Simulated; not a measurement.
Start from WSe2 in the 2H-MoS2 type structure (space group P6_3/mmc, No. 194; a = 3.2304 Å, c = 12.4106 Å; layered, stacked along the Cartesian z axis).

Perturbation: the layers are restacked (two layers a cell, both in the same orientation, unlike in 2H, second shifted by a/√3 one way from directly above the first, start P-6m2; a/√3 is a third of the long diagonal of a hexagonal layer's cell, and shifts in brackets are in units of the in-plane vectors) and relaxed.

Levels (PAW, earlier PAW set): PBEsol-D3(BJ) (420 eV, scalar-relativistic without spin-orbit coupling); r2SCAN (500 eV, without spin-orbit coupling); HSE06 (420 eV, no spin-orbit coupling); PBEsol+SOC (420 eV, spin-orbit coupling included).

One geometry, relaxed with PBEsol-D3(BJ), under each level:

The valence-band top lists the three highest levels at Γ (Kramers pairs under SOC), from the VBM.

| level | band gap | valence-band top at Γ | hole mass |
|---|---|---|---|
| PBEsol-D3(BJ) | 0.71 eV | 0.00, -0.79, -1.52 eV | – |
| r2SCAN | 0.86 eV | – | – |
| HSE06 | 1.17 eV | – | – |
| PBEsol+SOC | 0.55 eV | 0.00, -0.88, -1.41 eV | 1.3 mₑ along c, 0.58 mₑ across (at Γ) |

Single points use the geometry relaxed with PBEsol-D3(BJ). HSE06 was sampled on its mesh, a few special points and the semilocal edge points, so its gap is an upper bound. Differences between runs with and without spin-orbit coupling are approximate. Spin-orbit coupling, missing from the scalar runs, can matter with W. Masses are band curvatures over ±0.01 Å⁻¹ around the edge. Stability against distortions was not tested.
